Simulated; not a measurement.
## KNbO3: pressure series

Consider KNbO3 in the cubic perovskite structure (space group Pm-3m, No. 221).

```xyz
5
Lattice="4.0266 0.0000 0.0000 0.0000 4.0266 0.0000 0.0000 0.0000 4.0266" Properties=species:S:1:pos:R:3 pbc="T T T"
K      0.0000     0.0000     0.0000
Nb     2.0133     2.0133     2.0133
O      0.0000     2.0133     2.0133
O      2.0133     2.0133     0.0000
O      2.0133     0.0000     2.0133
```

Cell and atoms are relaxed at each pressure.

All numbers come from PBE/PAW, no spin-orbit coupling, earlier PAW set.

Candidates:
(a) pressure 50 GPa
(b) pressure 7 GPa
(c) pressure 15 GPa
(d) pressure 30 GPa
(e) pressure 100 GPa

For the base:

The band gap comes out as 1.53 eV.

Problem. Order them by band gap, highest first.

Solution. (e) pressure 100 GPa (2.07 eV), (a) pressure 50 GPa (1.90 eV), (d) pressure 30 GPa (1.79 eV), (c) pressure 15 GPa (1.68 eV), (b) pressure 7 GPa (1.61 eV)

Load acts through the strain it causes; cell and atoms are relaxed under it. Whether these cells are dynamically stable was not tested. No other phases were tried under pressure. Many cubic perovskites are stable only at high temperature; tilts and polar distortions were not tested. This is not the structure that KNbO3 has at room temperature and ambient pressure.
